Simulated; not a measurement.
Starting structure for Pt on the (100) surface of silicon (2x1 dimers with OH on every atom; a constructed slab, bottom: dihydride, held), one in a cell of 60 Å², started at the site 'top H'.

```yaml
crystal:
  lattice:
    - [7.73575, 0.00000, 0.00000]
    - [0.00000, 7.73575, 0.00000]
    - [0.00000, 0.00000, 32.00000]
  atoms:
    - { symbol: Si, position: [0.25000, 0.00000, 0.33241] }
    - { symbol: Si, position: [0.25000, 0.50000, 0.33241] }
    - { symbol: Si, position: [0.75000, 0.00000, 0.33241] }
    - { symbol: Si, position: [0.75000, 0.50000, 0.33241] }
    - { symbol: Si, position: [0.25000, 0.25000, 0.37515] }
    - { symbol: Si, position: [0.25000, 0.75000, 0.37515] }
    - { symbol: Si, position: [0.75000, 0.25000, 0.37515] }
    - { symbol: Si, position: [0.75000, 0.75000, 0.37515] }
    - { symbol: Si, position: [0.99820, 0.25000, 0.41774] }
    - { symbol: Si, position: [0.99820, 0.75000, 0.41774] }
    - { symbol: Si, position: [0.50181, 0.25000, 0.41772] }
    - { symbol: Si, position: [0.50181, 0.75000, 0.41772] }
    - { symbol: Si, position: [0.99580, 0.00000, 0.46039] }
    - { symbol: Si, position: [0.99580, 0.50000, 0.46039] }
    - { symbol: Si, position: [0.50428, 0.00000, 0.46036] }
    - { symbol: Si, position: [0.50428, 0.50000, 0.46036] }
    - { symbol: Si, position: [0.25014, 0.00000, 0.50063] }
    - { symbol: Si, position: [0.25014, 0.50000, 0.50063] }
    - { symbol: Si, position: [0.74996, 0.00000, 0.50535] }
    - { symbol: Si, position: [0.74996, 0.50000, 0.50535] }
    - { symbol: Si, position: [0.24984, 0.25000, 0.54235] }
    - { symbol: Si, position: [0.24984, 0.75000, 0.54235] }
    - { symbol: Si, position: [0.74979, 0.25000, 0.54900] }
    - { symbol: Si, position: [0.74979, 0.75000, 0.54900] }
    - { symbol: Si, position: [0.01064, 0.25000, 0.58859] }
    - { symbol: Si, position: [0.01064, 0.75000, 0.58859] }
    - { symbol: Si, position: [0.48898, 0.25000, 0.58870] }
    - { symbol: Si, position: [0.48898, 0.75000, 0.58870] }
    - { symbol: Si, position: [0.09166, 0.00000, 0.62663] }
    - { symbol: Si, position: [0.09166, 0.50000, 0.62663] }
    - { symbol: Si, position: [0.40491, 0.00000, 0.62655] }
    - { symbol: Si, position: [0.40491, 0.50000, 0.62655] }
    - { symbol: H, position: [0.39698, 0.00000, 0.30280] }
    - { symbol: H, position: [0.39698, 0.50000, 0.30280] }
    - { symbol: H, position: [0.10302, 0.00000, 0.30280] }
    - { symbol: H, position: [0.10302, 0.50000, 0.30280] }
    - { symbol: H, position: [0.89698, 0.00000, 0.30280] }
    - { symbol: H, position: [0.89698, 0.50000, 0.30280] }
    - { symbol: H, position: [0.60302, 0.00000, 0.30280] }
    - { symbol: H, position: [0.60302, 0.50000, 0.30280] }
    - { symbol: O, position: [0.01843, 0.00000, 0.67617] }
    - { symbol: O, position: [0.01843, 0.50000, 0.67617] }
    - { symbol: H, position: [0.10991, 0.00000, 0.69695] }
    - { symbol: H, position: [0.10991, 0.50000, 0.69695] }
    - { symbol: O, position: [0.45274, 0.00000, 0.67790] }
    - { symbol: O, position: [0.45274, 0.50000, 0.67790] }
    - { symbol: H, position: [0.57417, 0.00000, 0.68547] }
    - { symbol: H, position: [0.57417, 0.50000, 0.68547] }
    - { symbol: Pt, position: [0.10991, 0.00000, 0.75070] }
```

The numbers are results of PBE (plane waves to 420 eV, PAW), not measurements.

Set-up: 49 atoms, 12.6 Å thick at the start with caps and adatoms under the adsorbate (thin: gaps and levels are the slab's own); mesh 3x3x1; 0.01 eV smearing; dipole correction on; 24 atoms held, the rest relaxed; start symmetry kept, larger cells not searched; spin-polarised, no spin-orbit, no U, no dispersion correction. Held atoms (counted from 1): 1, 2, 3, 4, 5, 6, 7, 8, 9, 10, 11, 12, 13, 14, 15, 16, 33, 34, 35, 36, 37, 38, 39, 40.

Problem. Which atoms move most when this structure relaxes, how far, and what energy is gained?

Solution. the energy falls by 1.44 eV. The run ends with a moment of 0.0 μB a cell. At the end it is bonded to O. In PBE it is, or lies within 0.03 eV of, the lowest of the starts that converged. Moves over a fifth of the largest (Å, atoms counted from 1):

```csv
atom,Δx,Δy,Δz
Pt49,1.75,0.00,-0.76
```

Path of the relaxation:

| step | E − E_final (eV) | largest force component (eV/Å) |
|---|---|---|
| 1 | 1.440 | 3.014 |
| 3 | 0.951 | 0.704 |
| 6 | 0.806 | 0.135 |
| 8 | 0.742 | 0.196 |
| 11 | 0.394 | 0.718 |
| 14 | 0.067 | 0.363 |
| 17 | 0.002 | 0.078 |
| 19 | 0.000 | 0.017 |
